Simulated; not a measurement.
Consider interstitial O in tetragonal SrTiO3, charge state -2. The step: a concerted move, in which O travels most; the atom moves 1.23 Å along (-0.10, -0.12, -0.11) of the unit cell; the moving atom starts with neighbours O at 2.18, O at 2.40, O at 2.41; Sr at 2.33, Sr at 2.36; Ti at 1.96, Ti at 1.97 Å and ends with O at 2.21, O at 2.40, O at 2.45; 2 Sr at 2.33; Ti at 1.90, Ti at 2.05 Å. A PBE band (plane-wave PAW, one k-point at (0.250, 0.250, 0.250), 80 host sites, 106 SCF runs with any check of the saddle's order, static, no finite-size correction) gives a forward barrier of 0.66 eV. The check of the saddle point's order was inconclusive. The charge state is imposed; whether it is stable for some Fermi level was not computed. Sites that were not tried may lie lower.

Single points at the band's start and saddle point can refine it. Rough cost of one point, in units of the band's mean SCF on the same machine:

```tsv
Level	Cost of one point
PBE, a 2×2×2 k-point mesh shifted by half a step	about 4
r2SCAN at 500 eV, one k-point at (0.250, 0.250, 0.250)	under 2
```

Which of these move the barrier by more than 0.1 eV, and how far does each move it?

Not one does. PBE, a 2×2×2 k-point mesh shifted by half a step: +0.01 eV; r2SCAN at 500 eV, one k-point at (0.250, 0.250, 0.250): +0.02 eV. Each functional is compared with PBE at the same k-points.

The program is a quantum-chemistry and plane-wave code.
